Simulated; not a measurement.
The reference is Te (space group P3_121, No. 152; a = 4.521 Å, c = 5.954 Å; made of chains).

(Cell as relaxed with PBE.)

Levels (PAW): PBE (420 eV, no spin-orbit coupling); r2SCAN (500 eV, scalar-relativistic without spin-orbit coupling).

Each level relaxes its own structure.

```tsv
base	PBE	r2SCAN
volume per atom	35.13 Å³	36.44 Å³
lattice parameter a	4.521 Å	4.624 Å
band gap	0.23 eV	0.55 eV
```

Now apply this change: holes 7.0×10^21 cm⁻³, on a uniform background at fixed cell, with the atoms relaxed inside it.

| quantity | PBE | r2SCAN |
|---|---|---|
| Fermi level relative to the doped band's edge (positive inside the band; to 0.05 eV) | +0.65 eV | ? |
| gap between the host's bands | 0.25 eV | ? |
| shift of the gap caused by the change | +0.02 eV | ? |

Question: What does r2SCAN give?

Answer: 
- Fermi level relative to the doped band's edge (positive inside the band; to 0.05 eV), r2SCAN: +0.70 eV
- gap between the host's bands, r2SCAN: 0.58 eV
- shift of the gap caused by the change, r2SCAN: +0.04 eV

PBE's Fermi level from band edge lies 0.05 eV below r2SCAN's; PBE's gap between the host's bands lies 0.33 eV below r2SCAN's. Neither level is exact; r2SCAN is the comparison here, not a measurement.

Charged cell with a jellium background: band edges are those of the host's band count, energies are not comparable with the neutral cell, and many-body gap narrowing is missing. With Te present, leaving out spin-orbit coupling can change the band edges. No phonon test of stability was made. No dispersion term is included, though the crystal is made of layers, chains or molecules, so its spacings can come out too wide. The zero or small gap of Te can change with the level of theory.
